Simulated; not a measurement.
**S_N (metastable zinc-blende AlN host)**

Calculation: PBE, PAW (plane waves to 420 eV). A 2×2×2 supercell of 64 sites was used; the energies come from a 2×2×2 shifted sampling of its zone. Site at the start: the N site. Energies of charged states are corrected for periodic images (point charge plus alignment at distant sites). Dielectric constants: PBE linear response of the host. Host gap at this level: 3.31 eV. Finite-size and sampling errors can reach tenths of an eV here. The semilocal functional narrows the gap, so deep levels can fall outside it. Spin–orbit coupling is left out. Each state is the lowest found from its start.

```csv
charge,moment (μB),largest move off a lattice site (Å),image correction with alignment (eV)
+1,not spin-polarised,0.31,0.42
0*,1.0,0.33,–
−1*,not spin-polarised,0.35,–
```

* At this level the carrier isn't localised at the defect: at charge 0 electrons occupy the conduction band; at charge −1 electrons occupy the conduction band. Such a state is shallow or no state of the defect, and this cell gives it no level.

Only one start was run for each charge, so other distortions or spin states weren't ruled out.

Flagged in the runs: a doubtful potential alignment.
